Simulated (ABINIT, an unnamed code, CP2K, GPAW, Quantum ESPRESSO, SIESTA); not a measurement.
Code comparison for Mg2Sn (Fm-3m, 3 atoms in the cell)

Self-consistent single point.

```
Mg2Sn
1.0
    0.00000     3.38068     3.38068
    3.38068     0.00000     3.38068
    3.38068     3.38068     0.00000
Mg Sn
2 1
Direct
  0.25000   0.25000   0.25000
  0.75000   0.75000   0.75000
  0.00000   0.00000   0.00000
```

Shared settings, as the unnamed code writes them: kpoints.mp_grid.grid = 9 9 9; scf.occupations.method = fermi_dirac; scf.occupations.width = 0.02 eV. Potentials and cutoffs stand in the table.

```
code                                                                                                                                      model  pressure (GPa)        cutoff
----------------  -----------------------------------------------------------------------------------------------------------------------------  --------------  ------------
GPAW                                                                                      PBEsol, GPAW PAW datasets PBEsol (made by gpaw-setup)           -0.37        850 eV
Quantum ESPRESSO                                                                           PBEsol, SSSP 1.1.2 efficiency (PBE) pseudopotentials           -0.36         40 Ry
SIESTA            GGA PBEsol, numerical atomic orbitals DZP, PseudoDojo PBEsol standard norm-conserving potentials (rewritten from UPF to PSML)            1.94   grid 300 Ry
unnamed                                                                                                 PBEsol, default PAW files made with PBE           -0.30       default
ABINIT                                                           PBEsol, norm-conserving pseudopotentials (PseudoDojo nc-sr-04 PBEsol standard)           -0.26         42 Ha
CP2K                                                                 PBEsol, GPW, DZVP-MOLOPT-SR-GTH basis, GTH-PBE potentials (GTH_POTENTIALS)            1.93  grid 1000 Ry
```

The spread over the programs that give each value: pressure within 2.31 GPa.

SIESTA and CP2K use small atom-centred bases, whose incompleteness enters pressures, forces and empty levels differently from a plane-wave cutoff. The unnamed code's pressure is given at a fixed set of plane waves, as the other plane-wave codes print theirs. In the pressure, SIESTA (by 2.27) and CP2K (by 2.26) lie more than 1 GPa from the median of the plane-wave programs.

The starting cell has typed, rounded lattice constants, without a prior relaxation at this level. Its lattice was rescaled by a random factor within 2.5 % of one.

Left out of this page: Elk and FLEUR (not drawn, or without a comparable value).

Keys are those of the unnamed code.
